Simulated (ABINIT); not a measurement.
Worked example: relaxation of the atoms of NaBr (rock salt with one atom displaced, which lowers the symmetry to I4mm; 2 atoms in the cell) in ABINIT.

Method: PBE, norm-conserving pseudopotentials (PseudoDojo nc-sr-05 PBE standard) (plane waves; ABINIT).

Input:

```
# NaBr, PseudoDojo nc-sr-05 PBE standard
pp_dirpath "./"
pseudos "Na.upf, Br.upf"
acell 3*1.0
rprim
         0.0000000000    5.6126283196    5.6126283196
         5.6126283196    0.0000000000    5.6126283196
         5.6126283196    5.6126283196    0.0000000000
natom 2
ntypat 2
znucl 11 35
typat 1 2
xred
         0.0252520000    0.0252520000    0.9747480000
         0.5000000000    0.5000000000    0.5000000000
ecut 44
ixc 11
occopt 3
tsmear 0.00073499
nband 13
kptopt 1
ngkpt 5 5 5
nshiftk 1
shiftk 0 0 0
nstep 50
tolvrs 1.0e-12
ionmov 22
ntime 40
tolmxf 0.00389
prtwf 0
prtden 0
enunit 2
```

Output, abridged:

```
--- !BeginCycle
solver: {iscf: 7, nstep: 50, nline: 4, wfoptalg: 0, }
tolerances: {tolvrs: 1.00E-12, }
...

     iter   Etot(hartree)      deltaE(h)  residm     vres2
 ETOT  1  -61.513780566653    -6.151E+01 2.058E-01 8.171E+01
 ETOT  2  -61.562316717317    -4.854E-02 2.533E-03 5.450E+00
 ETOT  3  -61.562843395885    -5.267E-04 3.818E-04 3.239E-01
 ETOT  4  -61.562865397546    -2.200E-05 2.085E-04 9.939E-02
 ETOT  5  -61.562872274915    -6.877E-06 2.349E-05 3.465E-03
   [... 3 lines left out ...]
 ETOT  9  -61.562872456812    -2.181E-12 2.890E-06 8.009E-10
 ETOT 10  -61.562872456811     1.208E-12 2.981E-06 4.850E-11
 ETOT 11  -61.562872456813    -2.139E-12 3.534E-06 1.230E-12
 ETOT 12  -61.562872456812     1.108E-12 3.605E-06 1.967E-14
 At SCF step   12       vres2   =  1.97E-14 < tolvrs=  1.00E-12 =>converged.

 Cartesian components of stress tensor (hartree/bohr^3)
  sigma(1 1)= -3.43758269E-05  sigma(3 2)=  0.00000000E+00
  sigma(2 2)= -3.43758269E-05  sigma(3 1)=  0.00000000E+00
  sigma(3 3)= -5.87464581E-05  sigma(2 1)=  0.00000000E+00

---OUTPUT-----------------------------------------------------------------------

 Cartesian coordinates (xcart) [bohr]
  5.61262831960000E+00  5.61262831960000E+00  2.83460180653078E-01
  5.61262831960000E+00  5.61262831960000E+00  5.61262831960000E+00
 Reduced coordinates (xred)
  2.52520000000000E-02  2.52520000000000E-02  9.74748000000000E-01
  5.00000000000000E-01  5.00000000000000E-01  5.00000000000000E-01
 Cartesian forces (fcart) [Ha/bohr]; max,rms= 4.13141E-03 2.38527E-03 (free atoms)
   [... lines left out ...]
 At Broyd/MD step   4, gradients are converged :
 Fermi (or HOMO) energy (hartree) =   0.06322   Average Vxc (hartree)=  -0.29749
 Fermi (or HOMO) energy (eV) =   1.72041   Average Vxc (eV)=  -8.09514
total_energy        : -6.15631871700527E+01
   [... lines left out ...]
...

     1       -0.004159764259     -0.004159764259      0.004159764259
     2        0.004159764259      0.004159764259     -0.004159764259

-Cartesian components of stress tensor (GPa)         [Pressure=  1.1436E+00 GPa]
- sigma(1 1)= -1.03688517E+00  sigma(3 2)=  0.00000000E+00
- sigma(2 2)= -1.03688517E+00  sigma(3 1)=  0.00000000E+00
- sigma(3 3)= -1.35705883E+00  sigma(2 1)=  0.00000000E+00

 Calculation completed.
```

The run met its force threshold, but that is very loose (tolmxf 0.00389 hartree/bohr): a force of 0.133 eV/Å is left, and the atoms are still displaced from the ideal rock-salt arrangement. The cell was held fixed.

Summary of the result:
```
Property                                               Result
------------------------------------------------  -----------
Free energy E − TS                                -1675.22 eV
Top of the valence band (on the code's own zero)     -0.08 eV
Gap on the k-point mesh                               4.21 eV
Pressure                                             1.14 GPa
Largest force (vector length)                      0.133 eV/Å
Relaxation steps                                            4
```

The starting cell has typed, rounded lattice constants, without a prior relaxation at this level. Its lattice was rescaled by up to half a per cent. For this run, on top of that: one atom moved by 0.15 angstrom. The end is a partly relaxed structure, not a minimum; a tighter force threshold is needed to bring the atoms back to the rock-salt sites.

Cost on one core of a shared machine: roughly 4 min.
